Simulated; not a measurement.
Start of a relaxation of zinc blende CdTe, (001) cell, strained to CdTe -3.0% (held in plane at the lattice of CdTe strained by -3 %):

```yaml
crystal:
  lattice:
    - [4.53939, 0.00000, 0.00000]
    - [0.00000, 4.53939, 0.00000]
    - [0.00000, 0.00000, 6.75523]
  atoms:
    - { symbol: Cd, position: [0.00000, 0.00000, 0.00000] }
    - { symbol: Te, position: [0.50000, 0.00000, 0.25000] }
    - { symbol: Cd, position: [0.50000, 0.50000, 0.50000] }
    - { symbol: Te, position: [0.00000, 0.50000, 0.75000] }
```

Computed with PBE (plane waves to 420 eV, PAW). Scalar-relativistic, without spin–orbit coupling. Its k-point mesh 7×7×5, Fermi–Dirac width 0.01 eV.

Held fixed: cell quantities a, b, angles; free forces relaxed under 0.01 eV/Å.

**Question.** What does it relax into, and how much energy is released?

**Answer.** The energy falls by 0.007 eV, and the end has space group I-4m2, which the start had and the run cannot lower.

```yaml
crystal:
  lattice:
    - [4.53939, 0.00000, 0.00000]
    - [0.00000, 4.53939, 0.00000]
    - [0.00000, 0.00000, 6.86875]
  atoms:
    - { symbol: Cd, position: [0.00000, 0.00000, 0.00000] }
    - { symbol: Te, position: [0.50000, 0.00000, 0.25000] }
    - { symbol: Cd, position: [0.50000, 0.50000, 0.50000] }
    - { symbol: Te, position: [0.00000, 0.50000, 0.75000] }
```
